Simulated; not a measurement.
Start of a relaxation of (AlAs)5/(InAs)15 zinc blende (001) superlattice on AlAs:

```
CELL_PARAMETERS angstrom
      4.05122     0.00000     0.00000
      0.00000     4.05122     0.00000
      0.00000     0.00000    63.13368
ATOMIC_POSITIONS crystal
  Al 0.00000 0.00000 0.00000
  As 0.50000 0.00000 0.02268
  Al 0.50000 0.50000 0.04536
  As 0.00000 0.50000 0.06804
  Al 0.00000 0.00000 0.09071
  As 0.50000 0.00000 0.11339
  Al 0.50000 0.50000 0.13607
  As 0.00000 0.50000 0.15875
  Al 0.00000 0.00000 0.18143
  As 0.50000 0.00000 0.20411
  In 0.50000 0.50000 0.22988
  As 0.00000 0.50000 0.25566
  In 0.00000 0.00000 0.28143
  As 0.50000 0.00000 0.30720
  In 0.50000 0.50000 0.33298
  As 0.00000 0.50000 0.35875
  In 0.00000 0.00000 0.38452
  As 0.50000 0.00000 0.41030
  In 0.50000 0.50000 0.43607
  As 0.00000 0.50000 0.46185
  In 0.00000 0.00000 0.48762
  As 0.50000 0.00000 0.51339
  In 0.50000 0.50000 0.53917
  As 0.00000 0.50000 0.56494
  In 0.00000 0.00000 0.59071
  As 0.50000 0.00000 0.61649
  In 0.50000 0.50000 0.64226
  As 0.00000 0.50000 0.66804
  In 0.00000 0.00000 0.69381
  As 0.50000 0.00000 0.71958
  In 0.50000 0.50000 0.74536
  As 0.00000 0.50000 0.77113
  In 0.00000 0.00000 0.79690
  As 0.50000 0.00000 0.82268
  In 0.50000 0.50000 0.84845
  As 0.00000 0.50000 0.87423
  In 0.00000 0.00000 0.90000
  As 0.50000 0.00000 0.92577
  In 0.50000 0.50000 0.95155
  As 0.00000 0.50000 0.97732
```

These are PBE (plane waves to 420 eV, PAW) values and carry that method's errors. Spin–orbit coupling is left out. Its k-point mesh 8×8×1, Fermi–Dirac width 0.01 eV.

Held fixed: cell quantities a, b, angles; free forces relaxed under 0.02 eV/Å.

What does it relax into, and how much energy is released?

The energy falls by 0.138 eV, and the end has space group P-4m2, which the start had and the run cannot lower.

```
CELL_PARAMETERS angstrom
      4.05122     0.00000     0.00000
      0.00000     4.05122     0.00000
      0.00000     0.00000    64.20905
ATOMIC_POSITIONS crystal
  Al 0.00000 0.00000 0.00135
  As 0.50000 0.00000 0.02372
  Al 0.50000 0.50000 0.04607
  As 0.00000 0.50000 0.06839
  Al 0.00000 0.00000 0.09071
  As 0.50000 0.00000 0.11304
  Al 0.50000 0.50000 0.13536
  As 0.00000 0.50000 0.15771
  Al 0.00000 0.00000 0.18008
  As 0.50000 0.00000 0.20207
  In 0.50000 0.50000 0.22818
  As 0.00000 0.50000 0.25405
  In 0.00000 0.00000 0.27995
  As 0.50000 0.00000 0.30587
  In 0.50000 0.50000 0.33177
  As 0.00000 0.50000 0.35769
  In 0.00000 0.00000 0.38359
  As 0.50000 0.00000 0.40950
  In 0.50000 0.50000 0.43539
  As 0.00000 0.50000 0.46129
  In 0.00000 0.00000 0.48717
  As 0.50000 0.00000 0.51307
  In 0.50000 0.50000 0.53895
  As 0.00000 0.50000 0.56483
  In 0.00000 0.00000 0.59071
  As 0.50000 0.00000 0.61660
  In 0.50000 0.50000 0.64248
  As 0.00000 0.50000 0.66836
  In 0.00000 0.00000 0.69426
  As 0.50000 0.00000 0.72014
  In 0.50000 0.50000 0.74604
  As 0.00000 0.50000 0.77193
  In 0.00000 0.00000 0.79784
  As 0.50000 0.00000 0.82374
  In 0.50000 0.50000 0.84965
  As 0.00000 0.50000 0.87556
  In 0.00000 0.00000 0.90148
  As 0.50000 0.00000 0.92738
  In 0.50000 0.50000 0.95324
  As 0.00000 0.50000 0.97936
```
